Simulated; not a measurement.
**C54 TiSi2 (0 0 1) on Si0.5Ge0.5, ordered in pairs of (001) planes (1 1 1) (film strained to the substrate, started from cuts of the bulks and a machine-learned relaxation; slabs Ge20Si20 and Si48Ti24, both on their formulas)**

A periodic stack without vacuum, C54 TiSi2 (0 0 1) on Si0.5Ge0.5, ordered in pairs of (001) planes (1 1 1) (film strained to the substrate, started from cuts of the bulks and a machine-learned relaxation; slabs Ge20Si20 and Si48Ti24, both on their formulas): substrate slab Ge20Si20, film Si48Ti24, surface cells [[0, -1], [2, -1]] and [[0, -1], [3, 1]], film strained by -4.8 and -4.2 %, outermost planes GeSi/GeSi and SiTi/SiTi as cut, which need not be the usual terminations.

The start was prepared with a machine-learned potential, and the result is one local minimum, with the in-plane cell held and forces under 0.04 eV/Å; the film can end far from its bulk form.

Computed with PBE (plane waves to 420 eV, PAW). Spin–orbit coupling is left out; the runs are not spin-polarised; PBE gaps are too small against experiment. Its k-point mesh 4×4×1, Fermi–Dirac width 0.05 eV.

The interface area is 54.4 Å² and the period is 33.91 Å. The heights between the nearest atoms of the two slabs at the two interfaces comes out as 2.30 and 2.11 Å. The Ge–Ti contacts across the interfaces within 1.22 times the sum of covalent radii comes out as 8, mean 2.99 Å and the Si–Si contacts across the interfaces within 1.22 times the sum of covalent radii is 4, mean 2.47 Å. The Si–Ti contacts across the interfaces within 1.22 times the sum of covalent radii comes out as 3, mean 2.90 Å and the Ge–Si contacts across the interfaces within 1.22 times the sum of covalent radii is 2, mean 2.74 Å. The hole barrier (PBE, at the middle of a substrate layer that carries a field) is 0.10 eV. The electron barrier (PBE, at the middle of a substrate layer that carries a field) is 0.16 eV and the slope of the mean potential energy in the substrate is +1.2 MV/cm × e.

```yaml
crystal:
  lattice:
    - [7.92226, 0.00009, 0.00901]
    - [3.95681, 6.86331, -0.03439]
    - [-2.43772, 1.80661, 33.90104]
  atoms:
    - { symbol: Ge, position: [0.95332, 0.07073, 0.05492] }
    - { symbol: Ge, position: [0.44342, 0.55903, 0.05771] }
    - { symbol: Ge, position: [0.25581, 0.38886, 0.03243] }
    - { symbol: Ge, position: [0.77284, 0.90253, 0.03421] }
    - { symbol: Ge, position: [0.66072, 0.71131, 0.15424] }
    - { symbol: Ge, position: [0.16437, 0.21357, 0.15530] }
    - { symbol: Ge, position: [0.98491, 0.05134, 0.12978] }
    - { symbol: Ge, position: [0.47846, 0.54487, 0.13146] }
    - { symbol: Ge, position: [0.36879, 0.35797, 0.24892] }
    - { symbol: Ge, position: [0.86703, 0.85809, 0.24965] }
    - { symbol: Ge, position: [0.68744, 0.68953, 0.22728] }
    - { symbol: Ge, position: [0.18818, 0.18922, 0.22805] }
    - { symbol: Ge, position: [0.07767, 0.00067, 0.34574] }
    - { symbol: Ge, position: [0.57480, 0.49738, 0.34633] }
    - { symbol: Ge, position: [0.39256, 0.33586, 0.32197] }
    - { symbol: Ge, position: [0.89302, 0.83772, 0.32264] }
    - { symbol: Ge, position: [0.78124, 0.64353, 0.44304] }
    - { symbol: Ge, position: [0.28540, 0.16236, 0.44346] }
    - { symbol: Ge, position: [0.11843, 0.96928, 0.41959] }
    - { symbol: Ge, position: [0.60606, 0.46857, 0.42038] }
    - { symbol: Si, position: [0.94744, 0.56940, 0.06279] }
    - { symbol: Si, position: [0.45770, 0.06007, 0.06262] }
    - { symbol: Si, position: [0.29470, 0.90088, 0.03563] }
    - { symbol: Si, position: [0.77034, 0.42452, 0.03554] }
    - { symbol: Si, position: [0.66301, 0.20715, 0.15515] }
    - { symbol: Si, position: [0.15687, 0.71332, 0.15551] }
    - { symbol: Si, position: [0.98736, 0.55247, 0.13225] }
    - { symbol: Si, position: [0.48761, 0.05228, 0.13205] }
    - { symbol: Si, position: [0.36572, 0.85020, 0.25157] }
    - { symbol: Si, position: [0.86395, 0.35095, 0.25117] }
    - { symbol: Si, position: [0.69315, 0.19541, 0.22535] }
    - { symbol: Si, position: [0.19024, 0.69850, 0.22587] }
    - { symbol: Si, position: [0.06661, 0.49733, 0.34449] }
    - { symbol: Si, position: [0.56839, 0.99715, 0.34586] }
    - { symbol: Si, position: [0.39972, 0.83594, 0.32180] }
    - { symbol: Si, position: [0.89560, 0.33833, 0.32126] }
    - { symbol: Si, position: [0.79161, 0.11934, 0.44137] }
    - { symbol: Si, position: [0.27364, 0.63112, 0.44323] }
    - { symbol: Si, position: [0.09602, 0.49035, 0.41384] }
    - { symbol: Si, position: [0.60181, 0.98071, 0.41612] }
    - { symbol: Si, position: [0.55000, 0.24525, 0.70677] }
    - { symbol: Si, position: [0.88406, 0.57771, 0.70674] }
    - { symbol: Si, position: [0.21695, 0.91145, 0.70664] }
    - { symbol: Si, position: [0.22582, 0.24428, 0.70677] }
    - { symbol: Si, position: [0.55884, 0.57813, 0.70681] }
    - { symbol: Si, position: [0.89227, 0.91146, 0.70667] }
    - { symbol: Si, position: [0.81497, 0.45134, 0.51504] }
    - { symbol: Si, position: [0.15071, 0.77985, 0.51299] }
    - { symbol: Si, position: [0.47848, 0.12056, 0.51407] }
    - { symbol: Si, position: [0.13426, 0.45861, 0.51635] }
    - { symbol: Si, position: [0.47076, 0.79687, 0.51625] }
    - { symbol: Si, position: [0.79789, 0.13192, 0.51183] }
    - { symbol: Si, position: [0.99879, 0.27365, 0.57842] }
    - { symbol: Si, position: [0.32867, 0.61038, 0.57750] }
    - { symbol: Si, position: [0.66311, 0.94083, 0.57862] }
    - { symbol: Si, position: [0.66887, 0.27764, 0.57796] }
    - { symbol: Si, position: [0.00630, 0.60678, 0.57899] }
    - { symbol: Si, position: [0.33695, 0.94180, 0.57835] }
    - { symbol: Si, position: [0.36527, 0.42692, 0.64267] }
    - { symbol: Si, position: [0.69929, 0.75959, 0.64299] }
    - { symbol: Si, position: [0.03174, 0.09212, 0.64211] }
    - { symbol: Si, position: [0.69013, 0.42590, 0.64276] }
    - { symbol: Si, position: [0.02288, 0.76145, 0.64231] }
    - { symbol: Si, position: [0.35586, 0.09290, 0.64301] }
    - { symbol: Si, position: [0.65077, 0.19148, 0.96100] }
    - { symbol: Si, position: [0.98762, 0.52411, 0.96121] }
    - { symbol: Si, position: [0.32404, 0.86053, 0.96654] }
    - { symbol: Si, position: [0.33368, 0.17913, 0.96137] }
    - { symbol: Si, position: [0.67618, 0.50845, 0.96650] }
    - { symbol: Si, position: [0.00525, 0.84231, 0.96132] }
    - { symbol: Si, position: [0.91954, 0.39596, 0.77059] }
    - { symbol: Si, position: [0.25236, 0.72980, 0.77085] }
    - { symbol: Si, position: [0.58536, 0.06319, 0.77060] }
    - { symbol: Si, position: [0.24393, 0.39663, 0.77054] }
    - { symbol: Si, position: [0.57733, 0.72953, 0.77079] }
    - { symbol: Si, position: [0.91042, 0.06297, 0.77079] }
    - { symbol: Si, position: [0.10416, 0.21359, 0.83475] }
    - { symbol: Si, position: [0.43788, 0.55027, 0.83541] }
    - { symbol: Si, position: [0.76998, 0.88178, 0.83418] }
    - { symbol: Si, position: [0.78018, 0.21539, 0.83491] }
    - { symbol: Si, position: [0.11372, 0.54791, 0.83414] }
    - { symbol: Si, position: [0.44635, 0.87937, 0.83528] }
    - { symbol: Si, position: [0.47352, 0.36701, 0.89853] }
    - { symbol: Si, position: [0.80680, 0.69837, 0.89782] }
    - { symbol: Si, position: [0.13789, 0.03422, 0.90094] }
    - { symbol: Si, position: [0.80061, 0.36399, 0.90073] }
    - { symbol: Si, position: [0.13327, 0.69879, 0.89878] }
    - { symbol: Si, position: [0.46338, 0.03385, 0.89772] }
    - { symbol: Ti, position: [0.88809, 0.24438, 0.70657] }
    - { symbol: Ti, position: [0.22116, 0.57851, 0.70666] }
    - { symbol: Ti, position: [0.55484, 0.91111, 0.70684] }
    - { symbol: Ti, position: [0.47065, 0.46132, 0.51119] }
    - { symbol: Ti, position: [0.80739, 0.78922, 0.51311] }
    - { symbol: Ti, position: [0.14282, 0.12471, 0.51166] }
    - { symbol: Ti, position: [0.33637, 0.27301, 0.57880] }
    - { symbol: Ti, position: [0.66864, 0.60728, 0.57908] }
    - { symbol: Ti, position: [0.99651, 0.94418, 0.57655] }
    - { symbol: Ti, position: [0.02805, 0.42576, 0.64283] }
    - { symbol: Ti, position: [0.36124, 0.75959, 0.64259] }
    - { symbol: Ti, position: [0.69385, 0.09363, 0.64279] }
    - { symbol: Ti, position: [0.99702, 0.18034, 0.97035] }
    - { symbol: Ti, position: [0.32744, 0.51267, 0.96492] }
    - { symbol: Ti, position: [0.66462, 0.85390, 0.96250] }
    - { symbol: Ti, position: [0.58140, 0.39664, 0.77089] }
    - { symbol: Ti, position: [0.91477, 0.72974, 0.77052] }
    - { symbol: Ti, position: [0.24841, 0.06256, 0.77080] }
    - { symbol: Ti, position: [0.44159, 0.21539, 0.83442] }
    - { symbol: Ti, position: [0.77595, 0.54660, 0.83462] }
    - { symbol: Ti, position: [0.10844, 0.88199, 0.83507] }
    - { symbol: Ti, position: [0.13573, 0.36660, 0.89833] }
    - { symbol: Ti, position: [0.47088, 0.69886, 0.90205] }
    - { symbol: Ti, position: [0.80253, 0.03190, 0.89859] }
```
